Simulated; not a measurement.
## Input and output of a self-consistent single point for CdCo3N (Pm-3m, 5 atoms in the cell) (unnamed code)

Method of the run: PBEsol, PAW files made with PBE (plane waves; the unnamed code).

The input file:

Unnamed-code input:
```yaml
crystal:
  lattice:
    - [3.855040, 0.000000, 0.000000]
    - [0.000000, 3.855040, 0.000000]
    - [0.000000, 0.000000, 3.855040]
  atoms:
    - { symbol: Cd, position_ang: [0.000000, 0.000000, 0.000000] }
    - { symbol: Co, position_ang: [1.927520, 1.927520, 0.000000], spin: 3.0 }
    - { symbol: Co, position_ang: [0.000000, 1.927520, 1.927520], spin: 3.0 }
    - { symbol: Co, position_ang: [1.927520, 0.000000, 1.927520], spin: 3.0 }
    - { symbol: N, position_ang: [1.927520, 1.927520, 1.927520] }
kpoints:
  mp_grid: { grid: [6, 6, 6] }
hamiltonian:
  xc: pbesol
  pseudopotentials: { paw: { folder: ./paw }, kind: paw }
magnetization:
  spin_polarized: true
scf:
  occupations: { method: gaussian, width: 0.01 Ry }
output:
  forces: true
  eigenvalues: true
  stress: true
```

Output (repeated stretches shortened):

```
WARN basis.ecutwfc = 420 eV, the default
WARN dft: RAYON_NUM_THREADS=1 ignored (pool sized by the plan → 1); use --threads N
Pseudopotentials: kind: paw
Pseudopotential: Cd, paw, valence charge 20
Pseudopotential: Co, paw, valence charge 17
Pseudopotential: N, paw, valence charge 5
Crystal: 5 atoms, lattice volume = 57.291 Å³
Basis set: ecut = 420 eV, 1141 PW (Γ), exchange–correlation on 54×54×54 points (8 copies of the dense FFT grid, shifted against one another)
Bands: 51, of which v1, the nominal top of the filled ones, is band 38 counted from 1 (37 counted from 0)
Symmetry: 48 space group operations
Space group: Pm-3m (ITA 221), of the structure as read, at distance tolerance 3.9e-5 Å
Magnetic group: BNS 221.92 (UNI 1594), of the structure as read, at distance tolerance 3.9e-5 Å
k-points: 20 of 216
PAW frozen core: Cd, regenerated for the run's functional, and the local potential with it
PAW frozen core: Co, regenerated for the run's functional, and the local potential with it
PAW frozen core: N, regenerated for the run's functional, and the local potential with it
Initial density: superposition of atomic densities (chi_scale 0.1, normalization cell, long waves kept (reshape's long-wave potential 0.02 eV rms))
Starting moments: Σ|m| = 9 μB on 3 of 5 sites
Initial wavefunctions: pseudopotential atomic-orbital guess
Eigensolver: davidson
Functional: x = pbesol(κ = 0.804, μ = 0.12345679012345678), c = pbesol(β = 0.046)
iter 1 solved again at ethr=2.60e-3 eV; its pass at ethr=3.10e-3 eV (dr2=1.97e0 eV) is discarded
SCF iter   1: F=—  HF=-23839.984494 eV  |F-HF|=—  |Δ(HF+E_count)|=         —  Δρ=1.56e-1 (↑1.56e-1 ↓1.12e-1)  dr2=1.98e0  dr2_m=9.13e0  M=4.386 μB ∫|m|=4.800 μB  β_m=0.30  ethr=2.60e-3  ⟨swp⟩=1.2  Hψ=9090  notcnv=0
Mixer restart at iter 1: flushing history
all-band conjugate gradients solve this SCF's bands
preconditioner: auto → Kerker (q_TF=auto, 2.860 Å⁻¹)
spin=Collinear: Kerker preconditioning applied to the charge; magnetization (m = ρ↑ − ρ↓) channel mixes plain (no charge-response kernel on spin).
SCF iter   2: F=—  HF=-23839.190746 eV  |F-HF|=—  |Δ(HF+E_count)|=   7.94e-1  Δρ=1.16e-1 (↑9.52e-2 ↓1.16e-1)  dr2=4.88e-1  dr2_m=5.69e0  M=4.054 μB ∫|m|=4.474 μB  β_m=0.65  ethr=2.60e-3  ⟨swp⟩=2.5  Hψ=3031  notcnv=0
SCF iter   3: F=—  HF=-23842.096339 eV  |F-HF|=—  |Δ(HF+E_count)|=    2.91e0  Δρ=5.11e-2 (↑5.11e-2 ↓1.98e-2)  dr2=3.33e-1  dr2_m=6.06e-1  M=3.602 μB ∫|m|=3.995 μB  β_m=0.70  ethr=6.42e-4  ⟨swp⟩=3.0  Hψ=4469  notcnv=0  defer=190
SCF iter   4: F=—  HF=-23841.861552 eV  |F-HF|=—  |Δ(HF+E_count)|=   2.35e-1  Δρ=1.98e-2 (↑9.75e-3 ↓1.98e-2)  dr2=4.47e-1  dr2_m=1.52e-2  M=3.234 μB ∫|m|=3.589 μB  β_m=0.75  ethr=4.38e-4  ⟨swp⟩=2.6  Hψ=4105  notcnv=0  defer=185
SCF iter   5: F=—  HF=-23841.762679 eV  |F-HF|=—  |Δ(HF+E_count)|=   9.89e-2  Δρ=3.65e-3 (↑3.17e-3 ↓3.65e-3)  dr2=1.55e-2  dr2_m=2.99e-4  M=3.273 μB ∫|m|=3.615 μB  β_m=0.81  ethr=4.38e-4  ⟨swp⟩=2.0  Hψ=2832  notcnv=0  defer=185
SCF iter   6: F=—  HF=-23841.773891 eV  |F-HF|=—  |Δ(HF+E_count)|=         —  Δρ=3.51e-3 (↑3.02e-3 ↓3.51e-3)  dr2=1.17e-2  dr2_m=6.13e-5  M=3.283 μB ∫|m|=3.626 μB  β_m=0.81  ethr=2.04e-5  ⟨swp⟩=2.3  Hψ=3293  notcnv=0  defer=185
Mixer restart at iter 6: flushing history
SCF iter   7: F=—  HF=-23841.777726 eV  |F-HF|=—  |Δ(HF+E_count)|=   3.83e-3  Δρ=2.46e-3 (↑2.46e-3 ↓1.01e-3)  dr2=3.79e-3  dr2_m=3.25e-4  M=3.299 μB ∫|m|=3.642 μB  β_m=0.68  ethr=1.54e-5  ⟨swp⟩=2.0  Hψ=3572  notcnv=0  defer=189
SCF iter   8: F=—  HF=-23841.775049 eV  |F-HF|=—  |Δ(HF+E_count)|=   2.68e-3  Δρ=1.22e-3 (↑7.01e-4 ↓1.22e-3)  dr2=1.28e-3  dr2_m=4.04e-5  M=3.296 μB ∫|m|=3.639 μB  β_m=0.73  ethr=4.99e-6  ⟨swp⟩=2.0  Hψ=3453  notcnv=0  defer=185
SCF iter   9: F=—  HF=-23841.774925 eV  |F-HF|=—  |Δ(HF+E_count)|=   1.24e-4  Δρ=2.23e-4 (↑1.30e-4 ↓2.23e-4)  dr2=3.31e-5  dr2_m=3.58e-6  M=3.298 μB ∫|m|=3.642 μB  β_m=0.74  ethr=1.68e-6  ⟨swp⟩=2.0  Hψ=2454  notcnv=0  defer=185
SCF iter  10: F=—  HF=-23841.774804 eV  |F-HF|=—  |Δ(HF+E_count)|=   1.21e-4  Δρ=7.20e-5 (↑6.13e-5 ↓7.20e-5)  dr2=9.77e-6  dr2_m=7.46e-8  M=3.297 μB ∫|m|=3.642 μB  β_m=0.78  ethr=4.35e-8  ⟨swp⟩=2.0  Hψ=3569  notcnv=0  defer=185
SCF iter  11: F=—  HF=-23841.774805 eV  |F-HF|=—  |Δ(HF+E_count)|=   9.61e-7  Δρ=6.11e-5 (↑4.69e-5 ↓6.11e-5)  dr2=5.12e-6  dr2_m=4.67e-8  M=3.297 μB ∫|m|=3.642 μB  β_m=0.89  ethr=1.29e-8  ⟨swp⟩=1.6  Hψ=2097  notcnv=0  defer=185
SCF iter  12: F=—  HF=-23841.774804 eV  |F-HF|=—  |Δ(HF+E_count)|=   8.53e-7  Δρ=1.53e-5 (↑1.50e-5 ↓1.53e-5)  dr2=4.37e-7  dr2_m=2.48e-9  M=3.297 μB ∫|m|=3.641 μB  β_m=0.95  ethr=6.74e-9  ⟨swp⟩=2.1  Hψ=2475  notcnv=0  defer=185
SCF iter  13: F=—  HF=-23841.774804 eV  |F-HF|=—  |Δ(HF+E_count)|=   6.66e-8  Δρ=3.81e-6 (↑3.81e-6 ↓1.61e-6)  dr2=1.20e-8  dr2_m=2.62e-9  M=3.297 μB ∫|m|=3.641 μB  β_m=0.97  ethr=5.76e-10  ⟨swp⟩=2.1  Hψ=2549  notcnv=0  defer=185
SCF iter  14: F=-23841.774804 eV  HF=-23841.774804 eV  |F-HF|=3.17e-10  |Δ(HF+E_count)|=   3.15e-9  Δρ=3.83e-7 (↑3.52e-7 ↓3.83e-7)  dr2=4.07e-10  dr2_m=1.11e-11  M=3.297 μB ∫|m|=3.641 μB  ethr=1.57e-11  ⟨swp⟩=7.5  Hψ=7337  notcnv=0
SCF 1 converged in 14 iterations: F = -23841.774804 eV  dr2 = 4.07e-10
SCF converged after 14 iterations
Magnetization: 3.2968 μB (39.6484 up, 36.3516 down)
Absolute magnetization: 3.6421 μB (∫|ρ↑−ρ↓|, with the PAW one-centre terms)
Spin contamination: 0.0456 ħ² per cell (⟨S²⟩ above its minimum at these occupations)
Per-site moments (μB) at R_I (Å): [(-0.04225045823480502, 1.1244440318699727), (1.0601578938837006, 0.795102), (1.0601578938836997, 0.795102), (1.0601578938836997, 0.795102), (0.0758110579575882, 0.795102)]
Free energy (F): -23841.774804 eV
Harris-Foulkes:  -23841.774804 eV  (|F-HF|=3.17e-10)
Internal energy: -23841.727543 eV  (E = F + TS)
E sigma→0 (E₀):  -23841.751173 eV
Entropy (-TS):   -0.047261 eV (-9.452 meV/atom)
Fermi energy:    17.333503 eV
--- Per-component energies (eV) ---
  E_band       = -1085.474526
  E_kinetic    = 1447.615038
  E_local      = -11184.870623  (includes V_loc(G=0)·N_el)
  E_nonlocal   = 1478.183930
  E_hartree    = 5027.259158
  E_xc         = -488.669471
  E_vxc        = -625.042404  (∫ρ·V_xc dr)
  E_paw        = -8779.007574  (= ΣΔE_a)
  E_vpaw       = -2255.879984  (= ΣTr[D̂ρ^β])
  E_aug_tail   = 0.001269  (compensation charges beyond the density's cutoff)
  E_ewald      = -11343.174589
  E_core_change = 0.935318  (= ΣΔE_core)
  E_smearing   = -0.047261  (= −TS)
  E_closure    = 0.000000  (closes the sum)
  Σ components = -23841.774804   (vs F -23841.774804, Δ=0.00e0)
--- Forces (eV/Å), atoms counted from 1 ---
  atom   1  Cd     0.00000000     0.00000000     0.00000000
   [... zero for the other atoms too ...]
  max |Σ_I F_I| component: 2.07e-28 eV/Å
--- Stress (GPa, compression-positive) ---
      -10.661646      -0.000000       0.000000
       -0.000000     -10.661646       0.000000
        0.000000       0.000000     -10.661646
  P = ⅓ Tr σ = -10.6616 GPa (-106.616 kbar)
  The stress holds the Pulay correction. Without it, at fixed plane waves, as pw.x and ABINIT print it: P = -10.8518 GPa
--- Band table (eV; the first three rows and the last of 40) ---
  k-point 0 ↑: bands = ["-84.9718", "-77.8894", "-77.8722", "-77.8722", "-46.0493", "-46.0493", "-46.0493", "-41.7220", "-41.7220", "-41.7220", "-41.1171", "-41.1171", "-41.1171", "-41.1086", "-41.1086", "-41.1086", "0.2544", "8.5271", "8.5271", [...]
  k-point 1 ↑: bands = ["-84.9718", "-77.8884", "-77.8732", "-77.8721", "-46.0494", "-46.0492", "-46.0492", "-41.7216", "-41.7216", "-41.7215", "-41.1183", "-41.1168", "-41.1168", "-41.1094", "-41.1094", "-41.1088", "0.3632", "8.5595", "8.5937", [...]
  k-point 2 ↑: bands = ["-84.9718", "-77.8858", "-77.8758", "-77.8721", "-46.0496", "-46.0490", "-46.0490", "-41.7208", "-41.7208", "-41.7204", "-41.1206", "-41.1157", "-41.1157", "-41.1114", "-41.1114", "-41.1091", "0.5979", "8.6248", "8.6348", [...]
  k-point 19 ↓: bands = ["-84.9820", "-76.5612", "-76.5612", "-76.5612", "-46.0609", "-46.0609", "-46.0609", "-40.5254", "-40.3908", "-40.3908", "-39.8703", "-39.8703", "-39.8703", "-39.7950", "-39.7950", "-39.7950", "1.8246", "8.2560", "8.2560", [...]
```

The run converged in 14 iterations.

The starting cell comes from a database of computed structures (which also holds hypothetical and non-ambient phases and stackings), without a prior relaxation at this level. The magnetic order is the one reached from the typed start; others were not searched systematically. With a pressure of about -11 GPa the cell is away from its equilibrium volume at this level. The unnamed code's pressure includes its estimate of the finite-basis (Pulay) stress.
